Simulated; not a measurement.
Base system: ZrSe₂ in the CdI2 type structure (space group P-3m1, No. 164; a = 3.7351 Å, c = 6.0315 Å).

Structures relaxed with PBE-D3(BJ) (PAW, spin-orbit coupling left out).

Base:

Simulated powder pattern, Mo Kα, λ = 0.71073 Å (kinematic, ideal powder, no thermal factors, no anomalous dispersion; the 10 strongest lines at most, above 2 %, up to 2θ = 40°):

```
2θ (°)  I/Imax (%)    hkl
------  ----------  -----
6.76            21  (001)
14.32          100  (011)
18.54           52  (102)
21.94           35  (110)
24.02           19  (103)
26.30           19  (201)
28.88           15  (022)
34.50           16  (121)
35.26           15  (114)
36.56           14  (212)
```

After one change:

Simulated powder pattern, Mo Kα, λ = 0.71073 Å (kinematic, ideal powder, no thermal factors, no anomalous dispersion; the 14 strongest lines at most, above 2 %, up to 2θ = 40°):

```tsv
2θ (°)	I/Imax (%)
7.35	22
13.65	14
15.08	100
17.19	25
19.79	32
22.71	15
22.87	38
27.51	18
29.53	9.7
30.42	8.9
34.83	15
36.07	16
36.14	9.4
38.40	8.4
```

Question: What was done to the base?
A) x(O) = 0.5, 6 atoms, C2/m
B) x(O) = 0.25, 6 atoms, Cm
C) x(O) = 0.5, 3 atoms, P3m1
D) x(O) = 0.25, 6 atoms, P3m1

Answer: D, x(O) = 0.25, 6 atoms, P3m1. Its volume per atom is 20.57 Å³ against 24.29 Å³, and its space group is P3m1 (No. 156).

Each x is one ordered arrangement in a small cell, which overstates ordering effects compared with a random alloy. Each relaxation kept the symmetry of its starting cell; stability was not tested. No spin polarisation for Zr2Se3O.
